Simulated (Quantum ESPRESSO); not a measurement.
Quantum ESPRESSO run on CdO (Fm-3m, 2 atoms in the cell): self-consistent single point

Computed with PBE, SSSP 1.1.2 efficiency (PBE) pseudopotentials (plane waves; Quantum ESPRESSO).

Input as run:

```fortran
&CONTROL
    calculation = 'scf'
    prefix = 'scf'
    outdir = './tmp/'
    pseudo_dir = './'
    tprnfor = .true.
    tstress = .true.
/
&SYSTEM
    ibrav = 2
    celldm(1) = 8.855067647
    nat = 2
    ntyp = 2
    ecutwfc = 55
    ecutrho = 440
    occupations = 'smearing'
    smearing = 'fd'
    degauss = 0.000734986
/
&ELECTRONS
    conv_thr = 1.0d-9
    mixing_beta = 0.5
/
ATOMIC_SPECIES
Cd   112.4140  Cd.pbe-dn-rrkjus_psl.0.3.1.UPF
O     15.9990  O.pbe-n-kjpaw_psl.0.1.UPF
ATOMIC_POSITIONS {crystal}
Cd    0.000000000    0.000000000    0.000000000
O     0.500000000    0.500000000    0.500000000
K_POINTS {automatic}
9 9 9  0 0 0
```

Log, with long lists cut:

```
     file Cd.pbe-dn-rrkjus_psl.0.3.1.UPF: wavefunction(s)  4D renormalized
     file O.pbe-n-kjpaw_psl.0.1.UPF: wavefunction(s)  2P renormalized
     G-vector sticks info
     --------------------
     sticks:   dense  smooth     PW     G-vecs:    dense   smooth      PW
     Sum        1189     595    187                26933     9577    1687

     bravais-lattice index     =            2
     lattice parameter (alat)  =       8.8551  a.u.
     unit-cell volume          =     173.5864 (a.u.)^3
     number of atoms/cell      =            2
     number of atomic types    =            2
     number of electrons       =        18.00
     number of Kohn-Sham states=           13
     kinetic-energy cutoff     =      55.0000  Ry
     charge density cutoff     =     440.0000  Ry
     scf convergence threshold =      1.0E-09
     mixing beta               =       0.5000
     number of iterations used =            8  plain     mixing
     Exchange-correlation= SLA  PW   PBX  PBC
                           (   1   4   3   4   0   0   0)

     crystal axes: (cart. coord. in units of alat)
               a(1) = (  -0.500000   0.000000   0.500000 )
               a(2) = (   0.000000   0.500000   0.500000 )
               a(3) = (  -0.500000   0.500000   0.000000 )

     reciprocal axes: (cart. coord. in units 2 pi/alat)
               b(1) = ( -1.000000 -1.000000  1.000000 )
               b(2) = (  1.000000  1.000000  1.000000 )
               b(3) = ( -1.000000  1.000000 -1.000000 )

     ./Cd.pbe-dn-rrkjus_psl.0.3.1.UPF
     Pseudo is Ultrasoft + core correction, Zval = 12.0
     Using radial grid of 1239 points,  6 beta functions with:
     Q(r) pseudized with 0 coefficients

     ./O.pbe-n-kjpaw_psl.0.1.UPF
     Pseudo is Projector augmented-wave + core cor, Zval =  6.0
     Shape of augmentation charge: BESSEL
     Using radial grid of 1095 points,  4 beta functions with:
     Q(r) pseudized with 0 coefficients

     atomic species   valence    mass     pseudopotential
     Cd               12.00   112.41400     Cd( 1.00)
     O                 6.00    15.99900     O ( 1.00)

     48 Sym. Ops., with inversion, found

   Cartesian axes

     site n.     atom                  positions (alat units)
         1        Cd     tau(   1) = (   0.0000000   0.0000000   0.0000000  )
         2        O      tau(   2) = (  -0.5000000   0.5000000   0.5000000  )

     number of k points=    35  Fermi-Dirac smearing, width (Ry)=  0.0007
                       cart. coord. in units 2pi/alat
        k(    1) = (   0.0000000   0.0000000   0.0000000), wk =   0.0027435
        k(    2) = (  -0.1111111   0.1111111  -0.1111111), wk =   0.0219479
        k(    3) = (  -0.2222222   0.2222222  -0.2222222), wk =   0.0219479
   [... 32 lines left out ...]

     Dense  grid:    26933 G-vectors     FFT dimensions: (  45,  45,  45)

     Smooth grid:     9577 G-vectors     FFT dimensions: (  30,  30,  30)

     Initial potential from superposition of free atoms

     starting charge      17.9951, renormalised to      18.0000

     Self-consistent Calculation

     iteration #  1     ecut=    55.00 Ry     beta= 0.50
     Davidson diagonalization with overlap
     ethr =  1.00E-02,  avg # of iterations =  3.7

     total energy              =    -163.77895102 Ry
     estimated scf accuracy    <       0.35234185 Ry

     iteration #  2     ecut=    55.00 Ry     beta= 0.50
     Davidson diagonalization with overlap
     ethr =  1.96E-03,  avg # of iterations =  2.0

     total energy              =    -163.88099287 Ry
     estimated scf accuracy    <       0.16097803 Ry

     iteration #  3     ecut=    55.00 Ry     beta= 0.50
     Davidson diagonalization with overlap
     ethr =  8.94E-04,  avg # of iterations =  1.8

     total energy              =    -163.91209907 Ry
     estimated scf accuracy    <       0.00397709 Ry

   [... 4 blocks of this kind left out ...]

     iteration #  8     ecut=    55.00 Ry     beta= 0.50
     Davidson diagonalization with overlap
     ethr =  1.05E-08,  avg # of iterations =  1.3

     total energy              =    -163.91295632 Ry
     estimated scf accuracy    <       0.00000004 Ry

     iteration #  9     ecut=    55.00 Ry     beta= 0.50
     Davidson diagonalization with overlap
     ethr =  2.28E-10,  avg # of iterations =  3.3

     End of self-consistent calculation

          k = 0.0000 0.0000 0.0000 (  1243 PWs)   bands (ev):

    -7.4699   3.3741   3.3741   3.3741   3.6905   3.6905   8.5780   8.5780
     8.5780   9.5498  24.7216  27.1222  27.1222

          k =-0.1111 0.1111-0.1111 (  1209 PWs)   bands (ev):

    -7.3846   3.3184   3.3895   3.3895   3.6071   3.6071   7.5902   8.7599
     8.7599  10.7241  23.3642  26.0975  26.0976

   [... 33 blocks of this kind left out ...]

     the Fermi energy is     9.9929 ev

!    total energy              =    -163.91295635 Ry
     estimated scf accuracy    <          7.8E-10 Ry
     smearing contrib. (-TS)   =      -0.00000886 Ry
     internal energy E=F+TS    =    -163.91294749 Ry

     The total energy is F=E-TS. E is the sum of the following terms:
     one-electron contribution =     -23.89240470 Ry
     hartree contribution      =      30.86572846 Ry
     xc contribution           =     -50.44051136 Ry
     ewald contribution        =    -110.91916492 Ry
     one-center paw contrib.   =      -9.52659496 Ry

     convergence has been achieved in   9 iterations

     Forces acting on atoms (cartesian axes, Ry/au):

     atom    1 type  1   force =    -0.00000000   -0.00000000   -0.00000000
     atom    2 type  2   force =     0.00000000    0.00000000    0.00000000

     Total force =     0.000000     Total SCF correction =     0.000000

          total   stress  (Ry/bohr**3)                   (kbar)     P=       75.69
   0.00051456  -0.00000000   0.00000000           75.69       -0.00        0.00
   0.00000000   0.00051456  -0.00000000            0.00       75.69       -0.00
   0.00000000   0.00000000   0.00051456            0.00        0.00       75.69

   JOB DONE.
```

The run converged in 9 iterations.

The starting cell has typed, rounded lattice constants, without a prior relaxation at this level. Its lattice was rescaled by up to half a per cent. With a pressure of about 8 GPa the cell is away from its equilibrium volume at this level. The run gives no clean gap (levels at the Fermi energy touch, overlap or are partly filled at this smearing), which alone does not show that the compound is a metal.
